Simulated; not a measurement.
Consider VN in the rock salt structure (space group Fm-3m, No. 225; a = 4.103 Å; weakly magnetic (sensitive to the mesh)).

Method: r2SCAN, PAW, 500 eV (no spin-orbit coupling).

For the base:

* **Pressure**: 0.0 GPa
* **Band gap**: zero

Perturbation: every lattice vector is shortened by 1.30 %; the atoms relax in the strained cell.

Task: Estimate the effect on the pressure.

Result: The pressure goes from zero to 13.5 GPa.

Task: What happens to the energy relative to the base?

Result: The energy goes up by 14 meV/atom.

Task: Predict the new band gap.

Result: The band gap is still zero.

The magnetic state is the one reached from the starting moments; the real material's order can differ, and small cells can't hold many antiferromagnetic ones. Whether these cells are dynamically stable was not tested. Seeded moments were not kept for the base.
